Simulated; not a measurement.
Starting structure for N on the 1x1 (10-10) surface of wurtzite AlN (cut with top plane Al + N), one in a 2x1 cell, started at the site 'hollow Al-Al-N-N'.

Host crystal: wurtzite AlN, with a band gap (PBE, scalar-relativistic without spin-orbit coupling).

```
CELL_PARAMETERS angstrom
      6.26051     0.00000     0.00000
      0.00000     5.01816     0.00000
      0.00000     0.00000    28.50000
ATOMIC_POSITIONS crystal
  Al 0.25000 0.02241 0.35083
  Al 0.75000 0.02241 0.35083
  N  0.25000 0.37314 0.34316
  N  0.75000 0.37314 0.34316
  Al 0.00000 0.48987 0.37024
  Al 0.50000 0.48987 0.37024
  N  0.00000 0.87145 0.37292
  N  0.50000 0.87145 0.37292
  Al 0.00000 0.99850 0.43815
  Al 0.50000 0.99850 0.43815
  N  0.00000 0.37756 0.43675
  N  0.50000 0.37756 0.43675
  Al 0.25000 0.49439 0.46754
  Al 0.75000 0.49439 0.46754
  N  0.25000 0.87668 0.46832
  N  0.75000 0.87668 0.46832
  Al 0.25000 0.99439 0.53246
  Al 0.75000 0.99439 0.53246
  N  0.25000 0.37668 0.53168
  N  0.75000 0.37668 0.53168
  Al 0.00000 0.49850 0.56185
  Al 0.50000 0.49850 0.56185
  N  0.00000 0.87756 0.56325
  N  0.50000 0.87756 0.56325
  Al 0.00000 0.98987 0.62976
  Al 0.50000 0.98987 0.62976
  N  0.00000 0.37145 0.62708
  N  0.50000 0.37145 0.62708
  Al 0.25000 0.52241 0.64917
  Al 0.75000 0.52241 0.64917
  N  0.25000 0.87314 0.65684
  N  0.75000 0.87314 0.65684
  N  0.03432 0.68066 0.69122
```

Level of theory: PBE (plane waves to 420 eV, PAW).

Slab: 33 atoms, 8.9 Å thick at the start under the adsorbate (thin: gaps and levels are the slab's own); k 3x4x1, smearing 0.01 eV, dipole-corrected; 16 atoms held, the rest relaxed; no symmetry held; spin-polarised, no spin-orbit, no U, no dispersion correction. Held atoms (counted from 1): 1, 2, 3, 4, 5, 6, 7, 8, 9, 10, 11, 12, 13, 14, 15, 16.

Q: Which atoms move most when this structure relaxes, how far, and what energy is gained?

A: the energy falls by 3.21 eV; the adsorbate paired with a surface N atom. The run ends with a moment of 1.0 μB a cell. At the end it is bonded to Al + N. In PBE this state lies 0.04 eV over the lowest of the starts that converged ('hollow Al', where the adsorbate paired with a surface N atom). Moves over a fifth of the largest (Å, atoms counted from 1):

| atom | Δx | Δy | Δz |
|---|---|---|---|
| N33 | 1.35 | 0.34 | 0.31 |

Path of the relaxation:

```csv
step,E − E_final (eV)
1,3.213
2,2.016
4,0.622
5,0.326
6,0.147
7,0.050
9,0.000
10,0.000
```
